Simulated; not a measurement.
**NbSi2 (1 0 0) on silicon (1 1 0) (film strained to the substrate, faces as cut)**

A periodic stack without vacuum, NbSi2 (1 0 0) on silicon (1 1 0) (film strained to the substrate, faces as cut): substrate slab Si48, film Nb14Si36, surface cells [[-1, 2], [-1, -1]] and [[2, 0], [0, 1]], film strained by -1.6 and +1.3 %, faces Si/Si and Si/Si as cut (like faces can put a slab off its formula).

The start was prepared with a machine-learned potential, and the result is one local minimum, with the in-plane cell held and forces under 0.04 eV/Å; the film can end far from its bulk form.

These are PBE (plane waves to 420 eV, PAW) values and carry that method's errors. No spin–orbit coupling; the runs are not spin-polarised; PBE gaps are too small against experiment. Its k-point mesh 3×4×1, Fermi–Dirac width 0.05 eV.

interface area: 63.5 Å²
period: 27.47 Å
gaps between the outermost planes at the two interfaces: 1.47 and 1.47 Å
Si–Si contacts across the interfaces within 1.22 times the sum of covalent radii: 13, mean 2.42 Å
Nb–Si contacts across the interfaces within 1.22 times the sum of covalent radii: 5, mean 2.99 Å
hole barrier (PBE, at the middle of a substrate layer that carries a field): 0.23 eV
electron barrier (PBE, at the middle of a substrate layer that carries a field): 0.38 eV
slope of the mean potential energy in the substrate: +1.5 MV/cm × e

```
CELL_PARAMETERS angstrom
      9.47431     0.00028     0.01240
      0.00001     6.69850    -0.12057
     -1.54567    -3.86608    27.54187
ATOMIC_POSITIONS crystal
  Si 0.25174 0.31038 0.09198
  Si 0.58348 0.96858 0.09501
  Si 0.92397 0.64308 0.09461
  Si 0.33283 0.97443 0.09160
  Si 0.67908 0.64896 0.10207
  Si 0.00619 0.31162 0.09620
  Si 0.58583 0.42833 0.03610
  Si 0.91316 0.09474 0.02782
  Si 0.23011 0.75988 0.02015
  Si 0.66769 0.09519 0.02781
  Si 0.96354 0.74450 0.01841
  Si 0.34033 0.43251 0.02329
  Si 0.94318 0.73219 0.23519
  Si 0.27564 0.40030 0.23425
  Si 0.60990 0.06700 0.23643
  Si 0.02550 0.39847 0.23479
  Si 0.36008 0.06741 0.23465
  Si 0.69372 0.73498 0.23807
  Si 0.26594 0.85645 0.16370
  Si 0.59818 0.52051 0.16896
  Si 0.93056 0.18553 0.16501
  Si 0.34818 0.52171 0.16337
  Si 0.67995 0.18552 0.16537
  Si 0.01736 0.85481 0.16489
  Si 0.63156 0.16103 0.37777
  Si 0.96553 0.82151 0.37627
  Si 0.29938 0.49339 0.37619
  Si 0.71587 0.82873 0.37799
  Si 0.04942 0.48837 0.37401
  Si 0.38168 0.15980 0.37575
  Si 0.95403 0.27613 0.30469
  Si 0.28730 0.94632 0.30526
  Si 0.62138 0.61456 0.30798
  Si 0.03750 0.94390 0.30574
  Si 0.37106 0.61297 0.30531
  Si 0.70435 0.28069 0.30698
  Si 0.31332 0.58757 0.51613
  Si 0.67411 0.27399 0.52137
  Si 0.99158 0.90168 0.51880
  Si 0.40102 0.26038 0.51317
  Si 0.74101 0.93183 0.51776
  Si 0.06427 0.56020 0.51261
  Si 0.64515 0.71044 0.44863
  Si 0.97597 0.35857 0.44217
  Si 0.30854 0.03469 0.44555
  Si 0.72818 0.37915 0.44723
  Si 0.05921 0.02963 0.44734
  Si 0.39504 0.70818 0.44691
  Nb 0.77880 0.33907 0.62016
  Nb 0.27769 0.33694 0.62166
  Si 0.88994 0.67298 0.60126
  Si 0.41863 0.67495 0.59651
  Si 0.90905 0.02121 0.64442
  Si 0.40107 0.01786 0.64477
  Si 0.53724 0.37453 0.67521
  Si 0.03348 0.37383 0.67250
  Si 0.64979 0.67365 0.64626
  Si 0.14285 0.68402 0.64033
  Si 0.64342 0.93602 0.59481
  Si 0.13096 0.00315 0.59448
  Si 0.02408 0.35971 0.57482
  Si 0.51695 0.23932 0.58858
  Nb 0.54974 0.43743 0.77346
  Nb 0.04931 0.43584 0.77384
  Nb 0.41032 0.72180 0.69625
  Nb 0.91612 0.72465 0.69974
  Nb 0.66268 0.04644 0.69685
  Nb 0.15992 0.05217 0.69705
  Si 0.67594 0.75460 0.74997
  Si 0.17543 0.75239 0.74876
  Si 0.68120 0.11770 0.79766
  Si 0.18289 0.11416 0.79605
  Si 0.30734 0.46478 0.82178
  Si 0.80698 0.46985 0.82272
  Si 0.42385 0.78604 0.79683
  Si 0.92316 0.78731 0.79837
  Si 0.41604 0.08671 0.74905
  Si 0.91482 0.08961 0.74985
  Si 0.79255 0.40346 0.72448
  Si 0.29167 0.40265 0.72384
  Nb 0.32046 0.53228 0.92580
  Nb 0.82688 0.54654 0.92574
  Nb 0.18814 0.81818 0.84906
  Nb 0.68545 0.82533 0.85135
  Nb 0.43646 0.14860 0.84969
  Nb 0.93487 0.14998 0.85058
  Si 0.44848 0.84471 0.90183
  Si 0.95736 0.85382 0.90306
  Si 0.39515 0.18018 0.95190
  Si 0.94853 0.19314 0.95197
  Si 0.07994 0.48841 0.96222
  Si 0.58066 0.56380 0.96481
  Si 0.20612 0.91504 0.94784
  Si 0.67619 0.88793 0.95015
  Si 0.18790 0.19346 0.89474
  Si 0.69485 0.19673 0.90225
  Si 0.56628 0.49538 0.87383
  Si 0.06038 0.50954 0.87358
```
